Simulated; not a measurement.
AlAs (zinc blende), cut as (110) film, 2 layers, bare; geometry relaxed with PBE. The relaxation kept the symmetry of its start, so a lower minimum of less symmetry isn't excluded. The in-plane lattice is held at the bulk value. The smallest surface cell admits no reconstruction. With PBE the gap on the k-mesh of the run is 1.95 eV. k-points: Γ-centred 5×7×1 mesh; occupations: Fermi-Dirac, 0.020 eV; spin polarisation not allowed. Spin-orbit coupling is left out.

Question: What gap does HSE06 run with an electronic-structure code give on the same geometry and mesh?

Answer: 2.62 eV, wider by 0.67 eV.
